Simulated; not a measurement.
Run on SiS2 (P1, 6 atoms in the cell): relaxation of the atoms.

Method: PBEsol, PAW files made with PBE (plane waves).

The change in words: atoms moved at random; relax: default → atoms; relax.f_tol: default → 0.005 eV/Å. Reference geometry:
```xyz
6
Lattice="-2.8747 4.9104 2.7744 2.8747 -4.9104 2.7744 2.8747 4.9104 -2.7744" Properties=species:S:1:pos:R:3 pbc="T T T"
Si     0.0000     0.0000     4.1615
Si     0.0000     0.0000     1.3872
S      1.7165     3.7786     2.7744
S      1.1582     1.1319     0.0000
S      1.7165     6.0423     0.0000
S      1.1582    -1.1319     2.7744
```

Reference input (self-consistent single point, DFT, PBEsol, plane waves, PAW files made with PBE): kpoints.mp_grid.grid = 4 4 4; hamiltonian.xc = pbesol; hamiltonian.pseudopotentials = {kind: paw} (the program's default PAW files); scf.occupations.method = fixed. This run's input differs from it in these lines:

Input:
```diff
@@ -6,8 +6,8 @@
   atoms:
-    - { symbol: Si, position: [0.750000, 0.750000, 0.000000] }
-    - { symbol: Si, position: [0.250000, 0.250000, 0.000000] }
-    - { symbol: S, position: [0.884750, 0.798560, 0.683310] }
-    - { symbol: S, position: [0.115250, 0.201440, 0.316690] }
-    - { symbol: S, position: [0.615250, 0.298560, 0.913810] }
-    - { symbol: S, position: [0.384750, 0.701440, 0.086190] }
+    - { symbol: Si, position: [0.742484, 0.746111, 0.006283] }
+    - { symbol: Si, position: [0.258106, 0.255167, 0.014581] }
+    - { symbol: S, position: [0.865417, 0.773439, 0.659879] }
+    - { symbol: S, position: [0.126343, 0.210663, 0.319504] }
+    - { symbol: S, position: [0.621695, 0.311658, 0.919281] }
+    - { symbol: S, position: [0.385956, 0.702962, 0.080473] }
 kpoints:
@@ -19,2 +19,4 @@
   occupations: { method: fixed }
+relax:
+  f_tol: 0.005
 output:
```

Output (repeated stretches shortened):

```
   [... SCF lines of the steps left out ...]
relax step   1: F+E_penalty+E_count = -4786.12710078 eV  Δ(F+E_penalty+E_count) = +0.000e0 eV  max|allowed force component| = 2.211e0 eV/Å  Δτ_max = 0.0000 Å  (8 SCF iters, dr2 threshold 6.25e-7 eV, accepted)
relax step   2: F+E_penalty+E_count = -4786.49192871 eV  Δ(F+E_penalty+E_count) = -3.648e-1 eV  max|allowed force component| = 9.949e-1 eV/Å  Δτ_max = 0.1126 Å  (5 SCF iters, dr2 threshold 1.00e-4 eV, accepted)
relax step   3: F+E_penalty+E_count = -4786.54069094 eV  Δ(F+E_penalty+E_count) = -4.876e-2 eV  max|allowed force component| = 3.082e-2 eV/Å  Δτ_max = 0.0503 Å  (5 SCF iters, dr2 threshold 6.19e-5 eV, accepted)
relax step   4: F+E_penalty+E_count = -4786.54069146 eV  Δ(F+E_penalty+E_count) = -5.197e-7 eV  max|allowed force component| = 3.088e-2 eV/Å  Δτ_max = 0.0000 Å  (4 SCF iters, accepted)
relax step   5: F+E_penalty+E_count = -4786.54083643 eV  Δ(F+E_penalty+E_count) = -1.450e-4 eV  max|allowed force component| = 3.856e-3 eV/Å  Δτ_max = 0.0030 Å  (4 SCF iters, dr2 threshold 5.96e-8 eV, accepted)
relax step   6: F+E_penalty+E_count = -4786.54083643 eV  Δ(F+E_penalty+E_count) = -2.298e-9 eV  max|allowed force component| = 3.868e-3 eV/Å  Δτ_max = 0.0000 Å  (2 SCF iters, accepted)
Stability not checked: this state was not tested for a lower state beside it, because too few of the mixer's solves of this state at the end of the SCF gave a …
Free energy (F): -4786.540836 eV
Internal energy: -4786.540836 eV  (E = F + TS)
E sigma→0 (E₀):  -4786.540836 eV
Fermi energy:    2.327044 eV
--- Forces (eV/Å), atoms counted from 1 ---
  atom   1  Si    -0.00001384    -0.00008890     0.00009174
  atom   2  Si    -0.00003809    -0.00003339    -0.00001861
  atom   3  S     -0.00271347     0.00373750    -0.00015880
  atom   4  S      0.00279866    -0.00365641     0.00010957
  atom   5  S     -0.00347994    -0.00383023    -0.00009720
  atom   6  S      0.00344581     0.00386700     0.00007220
--- Stress (GPa, compression-positive) ---
   [... lines left out ...]
    - { symbol: S, position: [0.8835692120397749, 0.7982221483256599, 0.681782709683438] }
    - { symbol: S, position: [0.11643133866061324, 0.2017774981664674, 0.3182166272982568] }
    - { symbol: S, position: [0.6165866182558272, 0.2984821027404505, 0.9150645961374677] }
    - { symbol: S, position: [0.3834138355037298, 0.7015185987497878, 0.08493628818195466] }
```

The run converged. 

Summary of the result:
- Free energy E − TS (on the zero of these files) = -4786.5408 eV
- Top of the valence band (on the code's own zero) = 2.33 eV
- Gap on the k-point mesh = 2.87 eV
- Pressure = -0.07 GPa
- Largest force (vector length) = 0.005 eV/Å
- Relaxation steps = 6

The starting cell comes from a database of computed structures (which also holds hypothetical and non-ambient phases and stackings), without a prior relaxation at this level. For this run, on top of that: atoms moved at random. The program's pressure includes its estimate of the finite-basis (Pulay) stress.

Cost on one core of a shared machine: roughly 40 s.
